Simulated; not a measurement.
Consider Cs2SnI6 (space group Fm-3m, No. 225).

```yaml
crystal:
  lattice:
    - [0.00000, 6.01645, 6.01645]
    - [6.01645, 0.00000, 6.01645]
    - [6.01645, 6.01645, 0.00000]
  atoms:
    - { symbol: Cs, position: [0.25000, 0.25000, 0.25000] }
    - { symbol: Cs, position: [0.75000, 0.75000, 0.75000] }
    - { symbol: Sn, position: [0.00000, 0.00000, 0.00000] }
    - { symbol: I, position: [0.75806, 0.24194, 0.24194] }
    - { symbol: I, position: [0.24194, 0.75806, 0.75806] }
    - { symbol: I, position: [0.24194, 0.75806, 0.24194] }
    - { symbol: I, position: [0.75806, 0.24194, 0.75806] }
    - { symbol: I, position: [0.24194, 0.24194, 0.75806] }
    - { symbol: I, position: [0.75806, 0.75806, 0.24194] }
```

Cartesian axes are those of the cell as printed.

Calculations: PBE (PAW; 420 eV plane waves; no spin-orbit coupling), earlier PAW set.

For the base:

```
Property                                    Result
-----------------------------  -------------------
Electron mass                       0.25 mₑ (at Γ)
Valence-band top at Γ          0.00, 0.00, 0.00 eV
Shortest interatomic distance           5.501 bohr
```

It is then changed as follows: the cell is stretched by 5.67 % along z with no lateral relaxation; the atoms relax in the strained cell.

### Question
Predict the new stress, electron mass, valence-band top at Γ, largest internal atomic displacement and shortest interatomic distance.

### Answer
The stress (xx, yy, zz, yz, xz, xy; compression positive) is (-0.21, -0.21, -0.45, 0.00, 0.00, 0.00) GPa; the electron mass changes from 0.25 mₑ (at Γ) to 0.33 mₑ along z, 0.31 mₑ across (at Γ); the valence-band top at Γ (three highest levels, from the VBM) goes from 0.00, 0.00, 0.00 eV to 0.00, -0.17, -0.17 eV; the largest internal atomic displacement is 0.140 Å; the shortest interatomic distance falls by 0.0068 bohr, from 5.501 bohr to 5.495 bohr.

With I present, leaving out spin-orbit coupling can change the band edges. The levels and masses belong to the bands next to the band gap. Masses are band curvatures over ±0.01 Å⁻¹ around the edge. Whether these cells are dynamically stable was not tested.
